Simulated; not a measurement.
# SnSe under a change: biaxial strain +1.44 %, plane normal [111], relaxed out of plane

The reference is SnSe in the rock salt structure (space group Fm-3m, No. 225; a = 6.060 Å). Axes: x, y, z lie along the cube axes.

Now apply this change: biaxial strain +1.44 %, plane normal [111], relaxed out of plane (Cartesian); in-plane vectors clamped, the third vector and the atoms free.

All numbers come from PBE (PAW, scalar-relativistic without spin-orbit coupling), earlier PAW set. Γ-centred 9×9×9 mesh, Fermi–Dirac width 0.05 eV.

The volume per atom grows by 0.40 Å³, from 27.82 Å³ to 28.22 Å³ and the space group goes from Fm-3m (No. 225) to R-3m (No. 166). The shortest interatomic distance goes up by 0.015 Å to 3.045 Å and the energy rises by 2.6 meV/atom. The pressure (mean of the normal stresses, compression positive) goes from zero to -0.7 GPa and the band gap stays zero. The out-of-plane strain is -1.44 % (rough) and the mean in-plane stress (compression positive) is -1.0 GPa (rough).

Final structure (turned so that z lies along the plane normal):

```yaml
crystal:
  lattice:
    - [4.34707, 0.00000, 0.00000]
    - [2.17354, 3.76468, 0.00000]
    - [2.17354, -1.25489, 3.44877]
  atoms:
    - { symbol: Sn, position: [0.00000, 0.00000, 0.00000] }
    - { symbol: Se, position: [0.00000, 0.50000, 0.50000] }
```

Cost of the whole job for the changed cell (relaxation, final SCF and bands): roughly 8 core-seconds.

A case with no gap was solved on a k-mesh chosen for an insulator, which is coarse for it. Without a gap, meshes like the base's 9×9×9 leave anisotropic stresses uncertain by several tenths of a GPa, and small strain energies with them. Stability against distortions was not tested. All final runs are without spin polarisation. Gaps under 0.05 eV, about the width of the smearing, are given as zero. A zero or small gap of SnSe can be the functional's error rather than a property of the material.
